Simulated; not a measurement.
## A computed series for TiB2: response to strain

The parent structure is TiB₂ (space group P6/mmm, No. 191; a = 3.0320 Å, c = 3.2244 Å). Axes: x lies along a and z along c of the hexagonal cell.

Strains are applied to the cell and any free atomic positions relax; under biaxial strain the out-of-plane vector relaxes too; under stress the whole cell relaxes.

Method: PBE/PAW, no spin-orbit coupling.

Notes on the quantities. pressure: mean of the normal stresses, compression positive.

```tsv
variant	pressure	shortest interatomic distance	space group
base	0.0 GPa	1.751 Å	P6/mmm (No. 191)
biaxial strain −4.64 %, plane normal [001], relaxed out of plane	25.0 GPa	1.669 Å	P6/mmm (No. 191)
biaxial strain −0.84 %, plane normal [001], relaxed out of plane	3.9 GPa	1.736 Å	P6/mmm (No. 191)
biaxial strain +2.07 %, plane normal [001], relaxed out of plane	-8.5 GPa	1.787 Å	P6/mmm (No. 191)
biaxial strain +3.86 %, plane normal [001], relaxed out of plane	-14.9 GPa	1.818 Å	P6/mmm (No. 191)
isotropic strain +3.48 %	-21.5 GPa	1.811 Å	P6/mmm (No. 191)
uniaxial strain ε_yy = +2.41 %	-6.1 GPa	1.763 Å	Cmmm (No. 65)
tensor shear ε_yz = +0.79 %	0.1 GPa	1.751 Å	C2/m (No. 12)
tensor shear ε_yz = −0.99 %	0.1 GPa	1.751 Å	C2/m (No. 12)
uniaxial stress, 0.5 GPa compression along z	–	1.751 Å	P6/mmm (No. 191)
```

Without a gap, meshes like the base's 18×18×14 leave anisotropic stresses uncertain by several tenths of a GPa, and small strain energies with them. Beyond what the load breaks, stability against distortions was not tested. All final runs are without spin polarisation.
